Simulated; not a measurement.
The parent structure is AgCl in the rock salt structure (space group Fm-3m, No. 225; a = 5.4475 Å). Axes: x, y, z lie along the cube axes.

Level of theory: PBEsol (plane waves to 420 eV, PAW, spin-orbit coupling left out).

Strains are applied to the cell and any free atomic positions relax; under biaxial strain the out-of-plane vector relaxes too.

One change was made to it. Results:

```csv
quantity,base,after
"pressure (mean of the normal stresses, compression positive)",0.00 GPa,-0.87 GPa
smallest direct gap,3.03 eV,2.96 eV
energy relative to the base (free energy F),0 meV/atom,+4.5 meV/atom
```

Q: Name the change that was made.
A. biaxial strain −2.50 %, plane normal [001], relaxed out of plane
B. biaxial strain +1.00 %, plane normal [001], relaxed out of plane
C. biaxial strain −0.50 %, plane normal [001], relaxed out of plane
D. biaxial strain +2.50 %, plane normal [001], relaxed out of plane
E. biaxial strain +2.00 %, plane normal [001], relaxed out of plane

A: D, biaxial strain +2.50 %, plane normal [001], relaxed out of plane. For comparison, the energy relative to the base in the other runs: biaxial strain +1.00 %, plane normal [001], relaxed out of plane gives +0.8 meV/atom; biaxial strain −0.50 %, plane normal [001], relaxed out of plane gives +0.2 meV/atom; biaxial strain +2.00 %, plane normal [001], relaxed out of plane gives +3.0 meV/atom; biaxial strain −2.50 %, plane normal [001], relaxed out of plane gives +6.5 meV/atom.

No phonon test of stability was made.

The program is a first-principles code.
